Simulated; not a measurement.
## MoTe2: shear stress against shear

MoTe2 (2H layered, P6_3/mmc, 24.170 Å³/atom at rest, c along z) under an engineering shear γ in the xz plane. PBE-D3(BJ) in a plane-wave DFT program (PAW, default set), 420 eV, 11×11×3 Γ-centred mesh, Fermi-Dirac smearing 0.05 eV; ions are relaxed within the symmetry of each cell. Stress is positive for a compressed cell.

Here s stands for strain and y for shear stress.

```
strain (%)  shear stress (GPa)
----------  ------------------
0.00                      0.00
0.66                     -0.21
1.34                     -0.43
2.00                     -0.62
4.00                         ?
```

Task: Using a straight line, estimate the missing y at s = 4.00 from the other rows, showing the fit.

Result: Means: s 1.0000, y -0.315. About the means, the sum of products is -0.69480 and the sum of squares of s is 2.2312; the slope is their ratio. Least squares gives y = -0.004 - 0.3114·s. Residuals (row less fit): 0.004, 0.000, -0.009, 0.007; standard error 0.008 (degrees of freedom: 2). The slope gives the elastic constant C44 = 31 ± 0.6 GPa. At the withheld row, y = -0.004 - 0.3114 × 4.00 = -1.250 GPa. The calculation gives -1.15 GPa, 0.100 GPa above the prediction (8.7 % of the range of y in the table). The row lies outside the fitted rows, so this is an extrapolation. From the scatter of the fitted rows alone, a prediction at this place has a standard error of 0.019 GPa, so the miss is 5.3 times that.

One order more, fitted to all 7 runs of the series, follows each within 0.02, so the miss reflects a gradual softening with shear. That quadratic is only an empirical fit: by symmetry the stress is odd in γ, so the first true term beyond the linear one is cubic. Rows are the converged runs of the series near zero and its far end; series whose fitted rows scatter by over a few per cent of the range, as at a crossing or softening among them, aren't shown in this form. Most that stay on the fit to the last digits aren't either.
